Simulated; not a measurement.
Functionals compared on monolayer 1H MoTe2, in the program (plane waves, PAW). The structure was relaxed with PBE; the other rows are single points on it. Cutoff 420 eV (500 eV for r2SCAN). HSE06 used the coarser mesh 6x6x1.

Set-up: 3 atoms; mesh 12x12x1; 0.025 eV smearing; dipole correction on; all atoms relaxed; symmetry of the start imposed; no spin, no spin-orbit, no U. These notes are the PBE run's.

```
functional  gap of the slab on its k-mesh (eV)  highest filled level below the top vacuum level (eV)  rough cost of the single point
----------  ----------------------------------  ----------------------------------------------------  ------------------------------
PBE                                       1.08                                                  4.87                               –
LDA                                          …                                                     …  around 13 core-seconds (rough)
PBEsol                                    1.08                                                  4.95  around 13 core-seconds (rough)
r2SCAN                                    1.15                                                  5.01         roughly 23 core-seconds
```

### Question
What belongs in the gaps?

### Answer

- LDA, gap of the slab on its k-mesh (eV): 1.07
- LDA, highest filled level below the top vacuum level (eV): 5.14

The program is a quantum-chemistry and plane-wave code.
